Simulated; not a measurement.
## SnO (within 0.1 Å of P4/nmm, No. 129, 8 atoms in the cell; start mp-545820): smallest direct gap on the k points sampled by level of theory

No measured value is used here. The cell is, to within small displacements, the 4-atom primitive cell of layered SnO doubled along c. This folds the bands, so a gap that is direct here can be indirect in the primitive cell, whose smallest direct gap may be larger.

| level (code) | value (eV) | cell (Å³/atom) |
|---|---|---|
| LDA | 1.60 | 17.50 |
| r²SCAN | 1.99 | 17.90 |
| r²SCAN+SOC | 1.77 | 17.50 |
| r²SCAN+rVV10 | 1.75 | 17.16 |
| HSE06 | 2.17 | 17.50 |
| HSE06+SOC | 2.14 | 17.50 |
| PBE0 | 2.82 | 17.50 |
| r²SCAN0 | 2.98 | 17.50 |

At these levels the smallest gap is indirect and lower: LDA 0.06, r²SCAN 0.37, r²SCAN+SOC 0.09, r²SCAN+rVV10 0.02, HSE06 0.33, HSE06+SOC 0.32, PBE0 0.96, r²SCAN0 1.08 eV. Computed values are for a static lattice. Spin–orbit coupling is included only where a level's name says +SOC; with heavier elements it mostly lowers gaps and can invert bands.  r²SCAN+rVV10: the relaxation could not lower the start's symmetry, so the cell can be a saddle point above a distorted one. Values are at the PBE-D3(BJ) cell; r²SCAN at the level's own equilibrium cell; r²SCAN+rVV10 at the level's own equilibrium cell. Cutoffs and k meshes differ between the levels. The program's density-functional and Hartree–Fock values are scalar-relativistic unless marked +SOC, with PAW data made under PBE.

A start named mp-… is a Materials Project structure, which need not be a measured phase.

The program is an electronic-structure code.
